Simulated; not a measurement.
Consider Bi₂Te₃ (space group R-3m, No. 166; a = 4.3871 Å, c = 30.2858 Å (hexagonal axes)).

Level of theory: Kohn–Sham DFT with the PBE-D3(BJ) functional, run with PAW and 420 eV plane waves, without spin-orbit coupling.

Carriers are added at fixed cell with a uniform background; the Fermi–Dirac width is that of 300 K.

One change was made to it. Results:

| quantity | base | after |
|---|---|---|
| Fermi level relative to the doped band's edge (positive inside the band; to 0.05 eV) | – | +0.65 eV |
| gap between the host's bands | 0.26 eV | 0.40 eV |
| gap character | direct at Γ | direct at Γ |
| largest internal atomic displacement | – | 0.103 Å |

Problem. Which of these changes matches the shifts?
A) holes 7.0×10^21 cm⁻³
B) electrons 5.0×10^21 cm⁻³
C) electrons 7.0×10^21 cm⁻³

Solution. A, holes 7.0×10^21 cm⁻³. For comparison, the gap between the host's bands in the other runs: electrons 7.0×10^21 cm⁻³ gives 0.31 eV; electrons 5.0×10^21 cm⁻³ gives 0.28 eV.

Carriers are added with a uniform compensating background; total energy and stress of such cells depend on the potential's zero and are not compared; many-body gap narrowing is missing at this level. Spin-orbit coupling, missing from these runs, is strong in Bi₂Te₃ and inverts its band edges at Γ, so the gaps and their direct character hold only for the scalar-relativistic model. Whether these cells are dynamically stable was not tested. The real material is a narrow-gap semiconductor too.
